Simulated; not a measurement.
Defect: N vacancy in rock-salt TiN, neutral cell. The step: a nearby N atom hops onto the vacant site; the atom moves 2.98 Å along (0.00, 0.50, 0.50) of the unit cell; the moving atom starts with neighbours 4 Ti at 2.11, 2 Ti at 2.13 Å and ends with 2 Ti at 2.11, 2 Ti at 2.12, 2 Ti at 2.13 Å. A PBE band (plane-wave PAW, a 3×3×3 k-point mesh shifted by half a step, 64 host sites, 83 SCF runs with any check of the saddle's order, static, no finite-size correction) gives a forward barrier of 3.54 eV. The saddle point's order was not checked, and it lies on a symmetry element of the cell, where a band can be held. Forms of the defect that were not tried may lie lower.

Single points at the band's start and saddle point can refine it. Rough cost of one point, in units of the band's mean SCF on the same machine:

```json
[
 {"Level": "PBE, a 4×4×4 k-point mesh shifted by half a step", "Cost of one point": "about 2"},
 {"Level": "r2SCAN at 500 eV, a 3×3×3 k-point mesh shifted by half a step", "Cost of one point": "about 2"}
]
```

**Question.** Which of these move the barrier by more than 0.1 eV, and how far does each move it?

**Answer.** PBE, a 4×4×4 k-point mesh shifted by half a step: -0.02 eV; r2SCAN at 500 eV, a 3×3×3 k-point mesh shifted by half a step: +0.20 eV. Each functional is compared with PBE at the same k-points.

The program is a quantum-chemistry and plane-wave code.
